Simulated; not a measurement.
WSi2, response to strain

Consider WSi₂ (space group I4/mmm, No. 139; relaxed with 0.1 eV smearing).

```yaml
crystal:
  lattice:
    - [-1.61445, 1.61445, 3.93487]
    - [1.61445, -1.61445, 3.93487]
    - [1.61445, 1.61445, -3.93487]
  atoms:
    - { symbol: Si, position: [0.66548, 0.66548, 0.00000] }
    - { symbol: Si, position: [0.33452, 0.33452, 0.00000] }
    - { symbol: W, position: [0.00000, 0.00000, 0.00000] }
```

Cartesian axes are those of the cell as printed.

Strains are applied to the cell and any free atomic positions relax.

Computed with PBE, no spin-orbit coupling.

Candidates:
(a) uniaxial strain ε_xx = +2.00 %
(b) uniaxial strain ε_xx = −2.50 %
(c) uniaxial strain ε_xx = −0.50 %

Notes on the quantities. energy relative to the base: free energy F.

### Question
Order them by energy relative to the base, lowest first.

### Answer
(c) uniaxial strain ε_xx = −0.50 % (+0.4 meV/atom), (a) uniaxial strain ε_xx = +2.00 % (+6.8 meV/atom), (b) uniaxial strain ε_xx = −2.50 % (+12 meV/atom)

No phonon test of stability was made. All final runs are without spin polarisation.
